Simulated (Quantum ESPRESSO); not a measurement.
A self-consistent single point of Cd (P6_3/mmc, 4 atoms in the cell) with Quantum ESPRESSO.

Level of theory: LDA (PZ), GBRV 1.5 ultrasoft (LDA) pseudopotentials (plane waves; Quantum ESPRESSO).

```yaml
crystal:
  lattice:
    - [3.14220, 0.00000, 0.00000]
    - [-1.57110, 2.72122, 0.00000]
    - [0.00000, 0.00000, 10.11005]
  atoms:
    - { symbol: Cd, position: [0.00000, 0.00000, 0.00000] }
    - { symbol: Cd, position: [0.00000, 0.00000, 0.50000] }
    - { symbol: Cd, position: [0.33333, 0.66667, 0.25000] }
    - { symbol: Cd, position: [0.66667, 0.33333, 0.75000] }
```

Reference input (self-consistent single point, DFT, LDA (PZ), plane waves, GBRV 1.5 ultrasoft (LDA) pseudopotentials): ecutwfc = 40 Ry; ecutrho = 200 Ry; occupations = smearing; smearing = cold; degauss = 0.0036749 Ry; potentials = {Cd: cd_lda_v1.uspp.F.UPF}; K_POINTS = automatic 8 8 3 0 0 0; conv_thr = 1e-11 Ry; mixing_beta = 0.5. This run's input differs from it in these lines:

```diff
@@ -19,3 +19,3 @@
     smearing = 'cold'
-    degauss = 0.0036749
+    degauss = 0.002205
 /
@@ -33,3 +33,3 @@
 K_POINTS automatic
-8 8 3  0 0 0
+10 10 3  0 0 0
```

The program printed (abridged):

```
     Self-consistent Calculation

     iteration #  1     ecut=    40.00 Ry     beta= 0.50

---- Real-time Memory Report at c_bands before calling an iterative solver
           129 MiB given to the printing process from OS
            55 MiB allocation reported by mallinfo(arena+hblkhd)
------------------

     negative rho (up, down):  8.103E-02 0.000E+00

     total energy              =    -457.87702588 Ry
     estimated scf accuracy    <       0.64796742 Ry

     iteration #  2     ecut=    40.00 Ry     beta= 0.50

---- Real-time Memory Report at c_bands before calling an iterative solver
   [... lines left out ...]
           176 MiB given to the printing process from OS
            69 MiB allocation reported by mallinfo(arena+hblkhd)
------------------

     negative rho (up, down):  8.399E-02 0.000E+00

     total energy              =    -458.06689831 Ry
     estimated scf accuracy    <          6.4E-10 Ry

     iteration # 12     ecut=    40.00 Ry     beta= 0.50

---- Real-time Memory Report at c_bands before calling an iterative solver
           176 MiB given to the printing process from OS
            69 MiB allocation reported by mallinfo(arena+hblkhd)
------------------

     negative rho (up, down):  8.399E-02 0.000E+00
     End of self-consistent calculation

     the Fermi energy is    11.3762 ev

!    total energy              =    -458.06689831 Ry
     estimated scf accuracy    <          6.0E-13 Ry
     smearing contrib. (-TS)   =      -0.00003075 Ry
     internal energy E=F+TS    =    -458.06686756 Ry

     convergence has been achieved in  12 iterations

     negative rho (up, down):  8.399E-02 0.000E+00

     Forces acting on atoms (cartesian axes, Ry/au):

     atom    1 type  1   force =     0.00000000    0.00000000    0.00000000
   [... zero for the other atoms too ...]

     Total force =     0.000000     Total SCF correction =     0.000000

     negative rho (up, down):  8.399E-02 0.000E+00
          total   stress  (Ry/bohr**3)                   (kbar)     P=      -46.33
  -0.00034565  -0.00000000   0.00000000          -50.85       -0.00        0.00
  -0.00000000  -0.00034565   0.00000000           -0.00      -50.85        0.00
   0.00000000   0.00000000  -0.00025359            0.00        0.00      -37.30

   JOB DONE.
```

The run converged in 12 iterations. Against the reference run the free energy rises by 14.5 meV/atom and the pressure goes from -5.28 to -4.63 GPa.

The starting cell was generated: these elements placed on a structure prototype, without a prior relaxation; it need not be a known phase or ordering of this composition. With a pressure of about -5 GPa the cell is away from its equilibrium volume at this level.
